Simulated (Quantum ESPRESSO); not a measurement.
**Convergence series on SiC (P6_3mc, 12 atoms in the cell)**

```
CELL_PARAMETERS angstrom
      3.10216     0.00000     0.00000
     -1.55108     2.68655     0.00000
      0.00000     0.00000    15.22339
ATOMIC_POSITIONS crystal
  Si 0.33333 0.66667 0.83299
  Si 0.66667 0.33333 0.33299
  Si 0.66667 0.33333 0.66650
  Si 0.33333 0.66667 0.16650
  Si 0.00000 0.00000 0.49973
  Si 0.00000 0.00000 0.99973
  C  0.00000 0.00000 0.87437
  C  0.00000 0.00000 0.37437
  C  0.33333 0.66667 0.70800
  C  0.66667 0.33333 0.20800
  C  0.66667 0.33333 0.54152
  C  0.33333 0.66667 0.04152
```

Method of the run: PBE, GBRV 1.5 ultrasoft (PBE) pseudopotentials (plane waves; Quantum ESPRESSO).

The starting cell comes from a database of computed structures (which also holds hypothetical and non-ambient phases and stackings), without a prior relaxation at this level. Its lattice was rescaled by a random factor within 2.5 % of one.

Held fixed: occupations = smearing; smearing = gaussian; degauss = 0.000734986 Ry; potentials = {Si: si_pbe_v1.uspp.F.UPF, C: c_pbe_v1.2.uspp.F.UPF}; K_POINTS = automatic 10 10 2 0 0 0; conv_thr = 1e-10 Ry. Moved along with it: ecutrho.

ΔF is the free energy per atom less that of the last row (80 Ry).

```csv
ecutwfc,ΔF (meV/atom),pressure (GPa),largest force (eV/Å),gap on the mesh (eV),plane waves,iterations
16 Ry,344.2,-18.96,0.012,2.043,941,12
20 Ry,77.6,-7.44,0.003,1.990,1320,12
24 Ry,16.1,-2.83,0.002,2.040,1728,11
28 Ry,7.4,-1.65,0.002,2.041,2178,13
32 Ry,6.7,-1.58,0.002,2.040,2640,13
36 Ry,5.6,-1.70,0.002,2.041,3175,13
40 Ry,4.0,-1.75,0.002,2.041,3688,13
46 Ry,2.3,-1.69,0.001,2.041,4549,13
52 Ry,1.85,-1.63,0.001,2.041,5454,13
60 Ry,1.63,-1.64,0.002,2.041,6761,13
70 Ry,0.85,-1.69,0.001,2.042,8502,13
80 Ry,0.00,-1.67,0.001,2.042,10407,13
```

Gap on the mesh within 0.02 eV of the last row: from ecutwfc = 24 Ry on; the one before it is off by 0.052 eV. The value it settles on is 2.042 eV at this level of theory and with the other settings as held.

Pressure within 1 GPa of the last row: from ecutwfc = 28 Ry on; the one before it is off by 1.2 GPa. The value it settles on is -1.7 GPa at this level of theory and with the other settings as held.

Gaps are taken between levels on the mesh.
